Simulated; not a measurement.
PBE against PBEsol: LiF, electrons 7.0×10^20 cm⁻³

Take LiF in the rock salt structure (space group Fm-3m, No. 225; a = 4.0682 Å) as the base.

(Cell as relaxed with PBE.)

Levels (PAW): PBE (420 eV, spin-orbit coupling left out); PBEsol (420 eV, no SOC).

Each level relaxes its own structure.

```tsv
base	PBE	PBEsol
volume per atom	8.42 Å³	8.05 Å³
lattice parameter a	4.068 Å	4.008 Å
band gap	8.83 eV	9.05 eV
```

The change: electrons 7.0×10^20 cm⁻³, on a uniform background at fixed cell.

```tsv
quantity	PBE	PBEsol
shift of the gap caused by the change	-0.02 eV	-0.02 eV
gap between the host's bands	8.81 eV	9.03 eV
gap character	direct at Γ	direct at Γ
```

PBE's gap between the host's bands lies 0.22 eV below PBEsol's; the two agree on the shift of the gap caused by the change and gap character. Neither level is exact; PBEsol is the comparison here, not a measurement.

Carriers are added with a uniform compensating background; total energy and stress of such cells depend on the potential's zero and are not compared; many-body gap narrowing is missing at this level. No phonon test of stability was made.
